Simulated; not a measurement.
The parent structure is NbAs (space group I4_1md, No. 109; relaxed with 0.1 eV smearing).

```xyz
4
Lattice="-1.7369 1.7369 5.8747 1.7369 -1.7369 5.8747 1.7369 1.7369 -5.8747" Properties=species:S:1:pos:R:3 pbc="T T T"
Nb     0.0000     0.0000    11.7363
Nb     0.0000     1.7369     2.9243
As     0.0000     0.0000     4.9007
As     1.7369     0.0000     1.9634
```

Cartesian axes are those of the cell as printed.

Computed with PBE, spin-orbit coupling left out.

For the base:

The shortest interatomic distance is 2.631 Å and the band gap is zero.

Modification: the cell is stretched by 0.56 % along y with no lateral relaxation; the atoms relax in the strained cell.

Problem. What does the calculation give for the stress, shortest interatomic distance and band gap after the change?

Solution. The stress (xx, yy, zz, yz, xz, xy; compression positive) comes out as (-0.8, -1.5, -0.6, 0.0, 0.0, 0.0) GPa; the shortest interatomic distance increases by 0.003 Å, from 2.631 Å to 2.634 Å; the band gap stays zero.

Stability against distortions was not tested. The final runs are not spin-polarised. The zero or small gap of NbAs can change with the level of theory.
